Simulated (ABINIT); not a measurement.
**Short convergence ladders for ZrC (Fm-3m, 2 atoms in the cell)**

```yaml
crystal:
  lattice:
    - [0.00000, 2.35705, 2.35705]
    - [2.35705, 0.00000, 2.35705]
    - [2.35705, 2.35705, 0.00000]
  atoms:
    - { symbol: Zr, position: [0.00000, 0.00000, 0.00000] }
    - { symbol: C, position: [0.50000, 0.50000, 0.50000] }
```

Base method: PBE, PAW (JTH v2.0 PBE PAW) (plane waves; ABINIT).

Base settings: pseudos = [Zr.GGA_PBE-JTH.xml, C.GGA_PBE-JTH.xml]; ecut = 21 Ha; pawecutdg = 42 Ha; pawxcdev = 0; occopt = 3; tsmear = 0.00367493 Ha; ngkpt = 8 8 8; nshiftk = 1; shiftk = 0 0 0; potentials = JTH v2.0 PBE PAW.

The count of work is k-points × plane waves × bands × iterations; it is no time. Core times come from one kind of shared machine, to one figure; runs under 30 s give none.

**The force threshold of a relaxation**

On ZrC (I4mm, 2 atoms in the cell): one atom moved by 0.15 angstrom.

In this ladder: ionmov = 2; ntime = 40.

The mesh stays at the base's, so the ladder's end is converged at best in this setting alone.

Only quantities that move along the ladder and can be compared are tabulated.

| tolmxf | free energy less the last step's (meV/atom) | largest force left (eV/Å) | relaxation steps | core time / last (rough) |
|---|---|---|---|---|
| 0.00389 Ha/bohr | 0.24 | 0.0826 | 3 | 0.7 |
| 0.00194 Ha/bohr | 0.24 | 0.0826 | 3 | 0.6 |
| 0.000972 Ha/bohr | 0.00 | 0.0061 | 4 | 0.9 |
| 0.000583 Ha/bohr | 0.00 | 0.0061 | 4 | 0.8 |
| 0.000389 Ha/bohr | 0.00 | 0.0061 | 4 | 0.8 |
| 0.000194 Ha/bohr | 0.00 | 0.0061 | 4 | 0.8 |
| 9.72e-05 Ha/bohr | 0.00 | 0.0000 | 5 | 1.0 |
| 3.89e-05 Ha/bohr | 0.00 | 0.0000 | 5 | 1.0 |
| 1.94e-05 Ha/bohr | 0.00 | 0.0000 | 5 | 1 |

Coarsest tolmxf that holds the free energy within 0.1 meV/atom of the last step, with all finer ones: 0.000972 Ha/bohr; the step before is off by 0.24 meV/atom.

Coarsest tolmxf that holds the largest force left within 0.005 eV/Å of the last step, with all finer ones: 9.72e-05 Ha/bohr; the step before is off by 0.0061 eV/Å.

Two neighbours can agree and both be off: 0.00389 Ha/bohr and 0.00194 Ha/bohr differ by 0.00 meV/atom in the free energy, yet lie about 0.24 meV/atom from the last step.

**The size of a vacancy's supercell**

On ZrC (Fm-3m, 4 atoms in the cell), and larger cells.

Steps: 2 x 1 x 1 supercell, one C atom taken out, nothing relaxed; 2 x 2 x 1 supercell, one C atom taken out, nothing relaxed; and so on, with the mesh thinned in proportion.

Only quantities that move along the ladder and can be compared are tabulated.

```tsv
atoms	energy of the cell with the vacancy less the whole one (holds the removed atom on the program's zero: only its change counts) (eV)	count of work / last	core time / last (rough)
4	158.061	0.28	0.2
8	158.009	1.2	0.8
16	157.931	1.0	1
```

Smallest size that holds the energy of the cell with the vacancy less the whole one (holds the removed atom on the program's zero: only its change counts) within 0.1 eV: not settled: the last two steps still differ by 0.078 eV, over half the tolerance, so the ladder does not show it.

On the base run: the starting cell has typed, rounded lattice constants, without a prior relaxation at this level. Its lattice was rescaled by up to half a per cent.
